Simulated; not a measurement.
PtSe2 under a change: pressure 1.5 GPa

Consider PtSe₂ in the CdI2 type structure (space group P-3m1, No. 164; a = 3.772 Å, c = 4.818 Å; layered).

The change: cell and atoms relaxed at a pressure of 1.5 GPa.

Method: Kohn–Sham DFT with the PBE-D3(BJ) functional, run with PAW and 420 eV plane waves, without spin-orbit coupling. k-mesh 14×14×10 (Γ-centred); smearing 0.05 eV (Fermi–Dirac).

The density grows by 0.23 g/cm³ (9.87 g/cm³ → 10.10 g/cm³) and the lattice parameter a falls by 0.009 Å (3.772 Å → 3.763 Å). The c/a ratio falls by 0.020 to 1.257 and the shortest interatomic distance shrinks by 0.006 Å, from 2.526 Å to 2.520 Å. The enthalpy H = E + PV relative to the base's energy is +0.18 eV/atom and the band gap remains zero.

Load acts through the strain it causes; cell and atoms are relaxed under it. Whether these cells are dynamically stable was not tested. All final runs are without spin polarisation. The zero gap is expected: bulk PtSe2 is a semimetal, whose valence and conduction bands overlap.
